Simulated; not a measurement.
Unnamed-code run on FeTe (P4mm, 4 atoms in the cell): self-consistent single point

Level of theory: LDA (PW92), default PAW files made with PBE (plane waves; the unnamed code).

Input as run:

Unnamed-code input:
```yaml
# FeTe
crystal:
  lattice:
    - [3.645042, 0.000000, 0.000000]
    - [0.000000, 3.645042, 0.000000]
    - [0.000000, 0.000000, 6.494966]
  atoms:
    - { symbol: Fe, position_ang: [1.822521, 1.822521, 0.000000], spin: 4.0 }
    - { symbol: Fe, position_ang: [0.000000, 0.000000, 0.000000], spin: 4.0 }
    - { symbol: Te, position_ang: [0.000000, 1.822521, 4.728387] }
    - { symbol: Te, position_ang: [1.822521, 0.000000, 1.816577] }
basis:
  ecutwfc: 30.9 Ry
kpoints:
  mp_grid: { grid: [7, 7, 3] }
hamiltonian:
  xc: lda
  pseudopotentials: { kind: paw }
magnetization:
  spin_polarized: true
scf:
  occupations: { method: fermi_dirac, width: 0.0073 Ry }
output:
  forces: true
  eigenvalues: true
  stress: true
```

The program printed (abridged):

```
WARN dft: RAYON_NUM_THREADS=1 ignored (pool sized by the plan → 1); use --threads N
Pseudopotentials: kind: paw
Pseudopotential: Fe, paw, valence charge 16
Pseudopotential: Te, paw, valence charge 16
Crystal: 4 atoms, lattice volume = 86.294 Å³
Basis set: ecut = 420.4159175005146 eV, 1693 PW (Γ)
Bands: 44, of which v1, the nominal top of the filled ones, is band 32 counted from 1 (31 counted from 0)
Symmetry: 8 space group operations
Space group: P4mm (ITA 99), of the structure as read, at distance tolerance 4.4e-5 Å
Magnetic group: BNS 99.163 (UNI 823), of the structure as read, at distance tolerance 4.4e-5 Å
k-points: 20 of 147 (time reversal used)
PAW frozen core: Fe, regenerated for the run's functional, and the local potential with it
PAW frozen core: Te, regenerated for the run's functional, and the local potential with it
Initial density: superposition of atomic densities (chi_scale 0.1, normalization cell)
Starting moments: Σ|m| = 8 μB on 2 of 4 sites
Initial wavefunctions: pseudopotential atomic-orbital guess
Eigensolver: davidson
Functional: x = slater, c = lda
SCF iter   1: F=—  HF=-22494.657214 eV  |F-HF|=—  |Δ(HF+E_count)|=         —  Δρ=1.20e-1 (↑1.20e-1 ↓1.06e-1)  dr2=4.33e0  dr2_m=9.85e0  M=3.630 μB ∫|m|=3.959 μB  β_m=0.30  ethr=3.10e-3  ⟨swp⟩=7.9  Hψ=7420  notcnv=0  defer=2
Mixer restart at iter 1: flushing history
all-band conjugate gradients solve this SCF's bands
preconditioner: auto → Kerker (q_TF=auto, 2.596 Å⁻¹)
spin=Collinear: Kerker preconditioning applied to the charge; magnetization (m = ρ↑ − ρ↓) channel mixes plain (no charge-response kernel on spin).
SCF iter   2: F=—  HF=-22494.317468 eV  |F-HF|=—  |Δ(HF+E_count)|=   3.40e-1  Δρ=8.72e-2 (↑7.91e-2 ↓8.72e-2)  dr2=4.42e0  dr2_m=5.31e0  M=3.493 μB ∫|m|=3.815 μB  β_m=0.65  ethr=3.10e-3  ⟨swp⟩=2.0  Hψ=2321  notcnv=0  defer=61
SCF iter   3: F=—  HF=-22495.035055 eV  |F-HF|=—  |Δ(HF+E_count)|=   7.18e-1  Δρ=3.73e-2 (↑3.73e-2 ↓1.19e-2)  dr2=1.56e0  dr2_m=2.19e-1  M=2.969 μB ∫|m|=3.212 μB  β_m=0.59  ethr=3.10e-3  ⟨swp⟩=3.2  Hψ=3802  notcnv=0  defer=101
SCF iter   4: F=—  HF=-22494.493997 eV  |F-HF|=—  |Δ(HF+E_count)|=   5.41e-1  Δρ=1.05e-2 (↑1.05e-2 ↓5.03e-3)  dr2=9.00e-1  dr2_m=9.90e-3  M=2.949 μB ∫|m|=3.204 μB  β_m=0.61  ethr=2.44e-3  ⟨swp⟩=2.1  Hψ=3361  notcnv=0  defer=103
SCF iter   5: F=—  HF=-22494.392643 eV  |F-HF|=—  |Δ(HF+E_count)|=   1.01e-1  Δρ=1.87e-2 (↑8.76e-3 ↓1.87e-2)  dr2=1.16e-1  dr2_m=1.41e-1  M=3.362 μB ∫|m|=3.575 μB  β_m=0.81  ethr=1.41e-3  ⟨swp⟩=2.5  Hψ=2091  notcnv=0  defer=103
SCF iter   6: F=—  HF=-22494.440536 eV  |F-HF|=—  |Δ(HF+E_count)|=   4.79e-2  Δρ=4.25e-3 (↑4.13e-3 ↓4.25e-3)  dr2=3.35e-2  dr2_m=1.25e-2  M=3.518 μB ∫|m|=3.754 μB  β_m=0.85  ethr=1.82e-4  ⟨swp⟩=2.0  Hψ=2682  notcnv=0  defer=104
SCF iter   7: F=—  HF=-22494.436659 eV  |F-HF|=—  |Δ(HF+E_count)|=   3.88e-3  Δρ=3.62e-3 (↑2.63e-3 ↓3.62e-3)  dr2=4.85e-2  dr2_m=3.67e-4  M=3.613 μB ∫|m|=3.863 μB  β_m=0.92  ethr=5.23e-5  ⟨swp⟩=2.0  Hψ=2798  notcnv=0  defer=104
SCF iter   8: F=—  HF=-22494.433202 eV  |F-HF|=—  |Δ(HF+E_count)|=   3.46e-3  Δρ=1.45e-3 (↑5.58e-4 ↓1.45e-3)  dr2=1.43e-3  dr2_m=7.71e-4  M=3.651 μB ∫|m|=3.900 μB  β_m=0.89  ethr=5.23e-5  ⟨swp⟩=1.9  Hψ=2084  notcnv=0  defer=104
SCF iter   9: F=—  HF=-22494.433095 eV  |F-HF|=—  |Δ(HF+E_count)|=   1.07e-4  Δρ=2.33e-4 (↑2.33e-4 ↓1.81e-4)  dr2=1.56e-5  dr2_m=3.11e-5  M=3.653 μB ∫|m|=3.900 μB  β_m=0.94  ethr=2.24e-6  ⟨swp⟩=1.8  Hψ=2068  notcnv=0  defer=104
SCF iter  10: F=—  HF=-22494.433093 eV  |F-HF|=—  |Δ(HF+E_count)|=   2.08e-6  Δρ=1.65e-4 (↑4.54e-5 ↓1.65e-4)  dr2=2.15e-5  dr2_m=8.04e-6  M=3.652 μB ∫|m|=3.899 μB  β_m=0.85  ethr=2.44e-8  ⟨swp⟩=2.8  Hψ=3047  notcnv=0  defer=104
SCF iter  11: F=—  HF=-22494.433092 eV  |F-HF|=—  |Δ(HF+E_count)|=   1.32e-6  Δρ=6.84e-5 (↑1.24e-5 ↓6.84e-5)  dr2=4.71e-6  dr2_m=1.12e-6  M=3.652 μB ∫|m|=3.900 μB  β_m=0.93  ethr=2.44e-8  ⟨swp⟩=1.5  Hψ=1899  notcnv=0  defer=104
SCF iter  12: F=—  HF=-22494.433091 eV  |F-HF|=—  |Δ(HF+E_count)|=   2.36e-7  Δρ=5.60e-6 (↑5.60e-6 ↓2.08e-6)  dr2=5.53e-8  dr2_m=4.30e-9  M=3.652 μB ∫|m|=3.900 μB  β_m=0.96  ethr=7.36e-9  ⟨swp⟩=2.0  Hψ=2023  notcnv=0  defer=104
SCF iter  13: F=-22494.433091 eV  HF=-22494.433091 eV  |F-HF|=3.43e-9  |Δ(HF+E_count)|=   1.43e-9  Δρ=1.27e-6 (↑1.27e-6 ↓1.06e-6)  dr2=5.37e-9  dr2_m=1.75e-11  M=3.652 μB ∫|m|=3.900 μB  ethr=8.64e-11  ⟨swp⟩=9.6  Hψ=7596  notcnv=0
SCF 1 converged in 13 iterations: F = -22494.433091 eV  dr2 = 5.37e-9
SCF converged after 13 iterations
Magnetization: 3.6525 μB (33.8262 up, 30.1738 down)
Absolute magnetization: 3.9056 μB (∫|ρ↑−ρ↓|, with the PAW one-centre terms)
Spin contamination: 0.0960 ħ² per cell (⟨S²⟩ above its minimum at these occupations)
Per-site moments (μB) at R_I (Å): [(1.812699149866467, 1.0470013989965508), (1.8126991498664644, 1.0470013989965508), (-0.0338796087883661, 1.0470013989965508), (-0.03272782443239712, 1.0614591511283928)]
Free energy (F): -22494.433091 eV
Harris-Foulkes:  -22494.433091 eV  (|F-HF|=3.43e-9)
Internal energy: -22494.318489 eV  (E = F + TS)
E sigma→0 (E₀):  -22494.375790 eV
Entropy (-TS):   -0.114602 eV (-28.650 meV/atom)
Fermi energy:    11.729731 eV
--- Per-component energies (eV) ---
  E_band       = -1078.822450
  E_kinetic    = 1068.966822
  E_local      = -9603.875572  (includes V_loc(G=0)·N_el)
  E_nonlocal   = -160.930456
  E_hartree    = 4748.303025
  E_xc         = -481.979524
  E_vxc        = -512.979847  (∫ρ·V_xc dr)
  E_paw        = -11634.003158  (= ΣΔE_a)
  E_vpaw       = -1366.606519  (= ΣTr[D̂ρ^β])
  E_aug_tail   = 0.001311  (compensation charges beyond the density's cutoff)
  E_ewald      = -6432.961330
  E_core_change = 2.160394  (= ΣΔE_core)
  E_smearing   = -0.114602  (= −TS)
  E_closure    = 0.000000  (closes the sum)
  Σ components = -22494.433091   (vs F -22494.433091, Δ=0.00e0)
--- Forces (eV/Å), atoms counted from 1 ---
  atom   1  Fe    -0.00000000     0.00000000     0.25427435
  atom   2  Fe     0.00000000     0.00000000     0.25427435
  atom   3  Te     0.00000000     0.00000000     0.27150418
  atom   4  Te    -0.00000000     0.00000000    -0.78005224
  max |Σ_I F_I| component: 6.33e-7 eV/Å
--- Stress (GPa, compression-positive) ---
       -5.744140       0.000000       0.000000
        0.000000      -5.744140       0.000000
        0.000000       0.000000      -5.588129
  P = ⅓ Tr σ = -5.6921 GPa (-56.921 kbar)
  The stress holds the Pulay correction. Without it, at fixed plane waves, as pw.x and ABINIT print it: P = -5.7668 GPa
--- Band table (eV; the first three rows and the last of 40) ---
  k-point 0 ↑: bands = ["-75.4892", "-75.4496", "-42.0549", "-42.0549", "-41.8909", "-41.8909", "-41.8578", "-41.8193", "-25.3520", "-25.3400", "-25.3267", "-25.3170", "-25.3031", "-25.3031", "-25.2922", "-25.2922", "-25.2783", "-25.2709", [...]
  k-point 1 ↑: bands = ["-75.4892", "-75.4496", "-42.0549", "-42.0549", "-41.8909", "-41.8909", "-41.8578", "-41.8192", "-25.3519", "-25.3402", "-25.3267", "-25.3170", "-25.3033", "-25.3033", "-25.2920", "-25.2920", "-25.2783", "-25.2709", [...]
  k-point 2 ↑: bands = ["-75.4872", "-75.4515", "-42.0474", "-42.0468", "-41.8996", "-41.8990", "-41.8559", "-41.8211", "-25.3501", "-25.3382", "-25.3273", "-25.3176", "-25.3036", "-25.3030", "-25.2928", "-25.2922", "-25.2776", "-25.2701", [...]
  k-point 19 ↓: bands = ["-73.4801", "-73.4780", "-40.1168", "-40.1001", "-39.9949", "-39.9928", "-39.9082", "-39.8923", "-25.3449", "-25.3426", "-25.3344", "-25.3306", "-25.3138", "-25.3138", "-25.3020", "-25.3019", "-25.2785", "-25.2705", [...]
```

The run converged in 13 iterations.

The starting cell comes from a database of computed structures (which also holds hypothetical and non-ambient phases and stackings), without a prior relaxation at this level. Its lattice was rescaled by up to half a per cent. One atom was moved a little off its site on purpose. Spin-orbit coupling is off. The magnetic order is ferromagnetic, as reached from the typed start. Layered FeTe is known to order antiferromagnetically (in double stripes), which this cell can't hold, so the energy, forces and stress are those of the ferromagnetic state and not of the known magnetic order. With a pressure of about -6 GPa the cell is away from its equilibrium volume at this level. The unnamed code's pressure includes its estimate of the finite-basis (Pulay) stress.
